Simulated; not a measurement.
Consider BeTe in the zinc blende structure (space group F-43m, No. 216; a = 5.604 Å). Axes: x, y, z lie along the cube axes.

Method: PBEsol, scalar-relativistic without spin-orbit coupling.

Base values:

The shortest interatomic distance is 2.427 Å and the valley order is X along ⟨100⟩ 1.84 eV; L along ⟨111⟩ 3.08 eV.

Perturbation: uniaxial strain ε_zz = −0.50 %, all other strain components held at zero; the atoms relax in the strained cell.

### Question
How does this affect the shortest interatomic distance, valley order and hole mass?

### Answer
The shortest interatomic distance drops by 0.004 Å to 2.423 Å; the valley order (the lowest conduction-band minima on the path, energy above the VBM, named in the base's zone) changes from X along ⟨100⟩ 1.84 eV; L along ⟨111⟩ 3.08 eV to X along [001] 1.78 eV; X along [100] 1.82 eV; L along [1-11] 3.08 eV; the hole mass comes out as 0.20 mₑ along z, 0.33 mₑ across (at Γ).

Without spin-orbit coupling the valence-band top is threefold degenerate in the unstrained crystal, and the strain splits off a single band by 0.03 eV, whose masses are given. In a telluride spin-orbit coupling splits the valence-band top by far more than this, so these hole masses hold only for the scalar-relativistic bands and not for the real material. The levels and masses belong to the bands next to the band gap. Effective masses come from finite differences of ±0.01 Å⁻¹. Whether these cells are dynamically stable was not tested.
